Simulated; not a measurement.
InP (I-4m2), PBEsol with spin-orbit coupling, rigid bands: Condition of this run: uniaxial stress zz = 2 GPa (compression positive) (the target of the relaxation). band gap 0.46 eV, N_c = 3.27e17 cm⁻³ and N_v = 4.10e18 cm⁻³ at 300 K, conductivity masses along z (a = (0.00, 2.98, 2.82) Å; b = (2.98, 0.00, 2.82) Å; c = (2.98, 2.98, 0.00) Å) of 0.0501 mₑ (electrons) and 0.140 mₑ (holes). Take k_BT = 0.02585 eV.

What thermal injection velocity √(2k_BT/πm) limits a ballistic channel along the direction named?

2.40e7 cm/s for electrons and 1.44e7 cm/s for holes, a ratio of √(m_h/m_e) = 1.67, for dilute carriers.

Find the intrinsic carrier density and the intrinsic Fermi level.

n_i = √(N_c N_v) exp(−E_g/2k_BT) = 1.16e18 × exp(−8.90) = 1.6e14 cm⁻³. The level lies (k_BT/2) ln(N_v/N_c) = 33 meV from mid-gap (positive towards the conduction band). Each 0.1 eV added to the gap lowers n_i by a factor of 6.9.

Rigid, parabolic bands with the computed gap; masses take one relaxation time for all states.
